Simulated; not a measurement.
End structure of Li on the (111) surface of silicon (2x1 π-bonded chains, buckling started the other way; a constructed slab, bottom: 2 H on 2 bottom sites), one in a cell of 52 Å², started at the site 'hollow Si-Si-Si-Si over Si at depth 7.5 Å':

```yaml
crystal:
  lattice:
    - [7.73575, 0.00000, 0.00000]
    - [0.00000, 6.69935, 0.00000]
    - [0.00000, 0.00000, 31.00000]
  atoms:
    - { symbol: Si, position: [0.00000, 0.00000, 0.35909] }
    - { symbol: Si, position: [0.50000, 0.00000, 0.35909] }
    - { symbol: Si, position: [0.25000, 0.50000, 0.35909] }
    - { symbol: Si, position: [0.75000, 0.50000, 0.35909] }
    - { symbol: Si, position: [0.00000, 0.33333, 0.38456] }
    - { symbol: Si, position: [0.50000, 0.33333, 0.38456] }
    - { symbol: Si, position: [0.25000, 0.83333, 0.38456] }
    - { symbol: Si, position: [0.75000, 0.83333, 0.38456] }
    - { symbol: Si, position: [0.00000, 0.33718, 0.46036] }
    - { symbol: Si, position: [0.50000, 0.33718, 0.46036] }
    - { symbol: Si, position: [0.25000, 0.82915, 0.46124] }
    - { symbol: Si, position: [0.75000, 0.82915, 0.46124] }
    - { symbol: Si, position: [0.25000, 0.16598, 0.48307] }
    - { symbol: Si, position: [0.75000, 0.16598, 0.48307] }
    - { symbol: Si, position: [0.00000, 0.66697, 0.48922] }
    - { symbol: Si, position: [0.50000, 0.66697, 0.48922] }
    - { symbol: Si, position: [0.25105, 0.16386, 0.55787] }
    - { symbol: Si, position: [0.74895, 0.16386, 0.55787] }
    - { symbol: Si, position: [0.00000, 0.66630, 0.56761] }
    - { symbol: Si, position: [0.50000, 0.66701, 0.56767] }
    - { symbol: Si, position: [0.00000, 0.01335, 0.58623] }
    - { symbol: Si, position: [0.50000, 0.01293, 0.58760] }
    - { symbol: Si, position: [0.24987, 0.48568, 0.58943] }
    - { symbol: Si, position: [0.75013, 0.48568, 0.58943] }
    - { symbol: Si, position: [0.00000, 0.13808, 0.65877] }
    - { symbol: Si, position: [0.50000, 0.13222, 0.66058] }
    - { symbol: Si, position: [0.25363, 0.34827, 0.66097] }
    - { symbol: Si, position: [0.74637, 0.34827, 0.66097] }
    - { symbol: Si, position: [0.00000, 0.84935, 0.70475] }
    - { symbol: Si, position: [0.50000, 0.84555, 0.70767] }
    - { symbol: Si, position: [0.25250, 0.69283, 0.68067] }
    - { symbol: Si, position: [0.74750, 0.69283, 0.68067] }
    - { symbol: H, position: [0.00000, 0.00048, 0.31059] }
    - { symbol: H, position: [0.50000, 0.00048, 0.31059] }
    - { symbol: H, position: [0.25000, 0.49986, 0.31055] }
    - { symbol: H, position: [0.75000, 0.49986, 0.31055] }
    - { symbol: Li, position: [0.00000, 0.46421, 0.71837] }
```

Slab: 37 atoms, 12.2 Å thick at the start with caps and adatoms under the adsorbate (thin: gaps and levels are the slab's own); k 3x3x1, smearing 0.01 eV, dipole-corrected; 20 atoms held, the rest relaxed; symmetry of the start imposed; spin-polarised, ending with about 0.3 μB a cell, a value that depends on the mesh; orders that need a larger cell were not tried, no spin-orbit, no U, no dispersion correction. The slab shows no gap over 0.04 eV on its mesh. At the end it is bonded to 5 Si. In PBE it is, or lies within 0.03 eV of, the lowest of the starts that converged.

A negative adsorption energy means that the adsorbate is more stable on the surface than in its reference.

**Question.** Predict the adsorption energy against an atom of bcc Li from PBE run with an electronic-structure code.

**Answer.** -0.47 eV

**Question.** Predict the change of the step from the bottom to the top vacuum level, against the clean slab from PBE.

**Answer.** -0.79 eV
